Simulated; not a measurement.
A geometry from early in the relaxation of the (10-11) surface of crystalline InGaZnO4 (ordered Ga and Zn layers) in its 1x1 cell (cut with top plane O + Zn, bottom plane Ga + O), relaxed from an ideal cut (the real face may reconstruct), with unlike faces, outermost plane spacing 0.22 Å in the ideal cut.

Host crystal: crystalline InGaZnO4 (ordered Ga and Zn layers), with a band gap (PBE, scalar-relativistic without spin-orbit coupling).

```xyz
35
Lattice="3.3560 0.0000 0.0000 -1.6780 8.7575 0.0000 0.0000 0.0000 29.5000" Properties=species:S:1:pos:R:3 pbc="T T T"
O      0.0000     0.9635     8.0427
Ga     0.0000     2.8795     8.4967
O      0.0000     4.8359     8.5095
In     0.0000     8.6864     8.9905
O      1.6780     2.7697     9.4112
Zn     1.6780     5.3440     9.5160
O      1.6780     7.3701     9.6955
O      1.6780     0.6382    11.0577
Ga     1.6780     2.6010    11.3203
O      1.6780     4.6013    11.4198
In     1.6780     8.1898    11.8513
O      0.0000     2.4993    12.2608
Zn     0.0000     5.0362    12.4708
O      0.0000     7.0218    12.6807
O      0.0000     0.2910    13.8954
Ga     0.0000     2.2559    14.1779
O      0.0000     4.2490    14.3331
In     0.0000     7.8684    14.7606
O      1.6780     2.1605    15.1336
Zn     1.6780     4.7119    15.3640
O      1.6780     6.6958    15.5868
O      0.0000     8.7189    16.7985
Ga     1.6780     1.9243    17.0634
O      1.6780     3.9157    17.2109
In     1.6780     7.5477    17.6587
O      0.0000     1.8331    18.0265
Zn     0.0000     4.3875    18.2185
O      0.0000     6.3630    18.4363
O      1.6780     8.3660    19.7375
Ga     0.0000     1.6027    19.9711
O      0.0000     3.6167    20.0686
In     0.0000     7.1439    20.5108
O      1.6780     1.6089    20.9087
Zn     1.6780     4.1305    20.9941
O      1.6780     6.0777    21.3429
```

Model: 35-atom slab, Ga5In5O20Zn5, 13.2 Å thick at the start, 8x3x1 mesh, Fermi-Dirac 0.025 eV, dipole correction, one frame; held to the part of the start's symmetry that mesh and held atoms allow; no spin, no spin-orbit, no U.

Which of the free atoms feel forces over three tenths of the largest with PBE, and what are they?



```
atom  Fx (eV/Å)     Fy     Fz
----  ---------  -----  -----
O3         0.00  -1.32  -0.09
Ga30       0.00  -0.17   1.19
O31        0.00   0.74   0.40
Ga2        0.00   0.61   0.36
O1         0.00   0.70   0.04
O33        0.00   0.25  -0.62
Zn34       0.00  -0.08  -0.58
O26        0.00  -0.03  -0.56
Ga9        0.00   0.29   0.33
O7         0.00   0.40  -0.16
In11       0.00  -0.22   0.38
O5         0.00  -0.37  -0.20
O12        0.00   0.06  -0.39
Ga23       0.00  -0.02   0.40
```
